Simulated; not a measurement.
Computed with PBE (plane waves to 420 eV, PAW).

Plane-averaged electrostatic potential energy along the normal, in eV from the Fermi level, for Cl on the 1x1 (111) surface of fcc Ir, one in a 2x2 cell, started at the site 'hollow Ir-Ir-Ir over Ir at depth 4.4 Å':

(z (Å), V (eV)): (5.49, 5.51); (5.78, 5.51); (6.07, 5.50); (6.36, 5.50); (6.64, 5.49); (6.93, 5.47); (7.22, 5.42); (7.51, 5.30); (7.80, 5.06); (8.09, 4.52); (8.38, 3.32); (8.67, 0.62); (8.96, -6.08); (9.24, -15.71); (9.53, -22.66); (9.82, -23.38); (10.11, -17.56); (10.40, -8.45); (10.69, -2.34); (10.98, -3.38); (11.27, -11.05); (11.56, -19.85); (11.84, -24.31); (12.13, -22.10); (12.42, -14.39); (12.71, -5.51); (13.00, -1.91); (13.29, -5.30); (13.58, -14.05); (13.87, -21.86); (14.16, -24.31); (14.44, -20.12); (14.73, -11.48); (15.02, -3.70); (15.31, -2.42); (15.60, -8.34); (15.89, -17.42); (16.18, -23.41); (16.47, -22.94); (16.76, -16.25); (17.04, -6.89); (17.33, -0.52); (17.62, 0.96); (17.91, 0.46); (18.20, 0.09); (18.49, 0.64); (18.78, 2.15); (19.07, 3.82); (19.36, 4.55); (19.64, 4.81); (19.93, 4.90); (20.22, 4.94); (20.51, 4.95); (20.80, 4.96); (21.09, 4.96); (21.38, 4.96); (21.67, 4.96); (21.96, 4.96); (22.24, 4.96); (22.53, 4.96)

Model: 17-atom slab, 6.6 Å thick at the start under the adsorbate (thin: gaps and levels are the slab's own), 6x6x1 mesh, Fermi-Dirac 0.1 eV, dipole correction, 8 atoms held, the rest relaxed; start symmetry kept, larger cells not searched; no spin, no spin-orbit, no U, no dispersion correction. At the end it is bonded to 3 Ir. In PBE it is, or lies within 0.03 eV of, the lowest of the starts that converged.

**Question.** The surface cell has an area of 25.95 Å². What dipole along the normal does the step between the two vacuum levels imply?

**Answer.** the top vacuum level lies 0.55 eV below the bottom one; p = −ε₀ A ΔV (ε₀ = 0.005526 e/(V·Å)) gives 0.08 e·Å a cell.
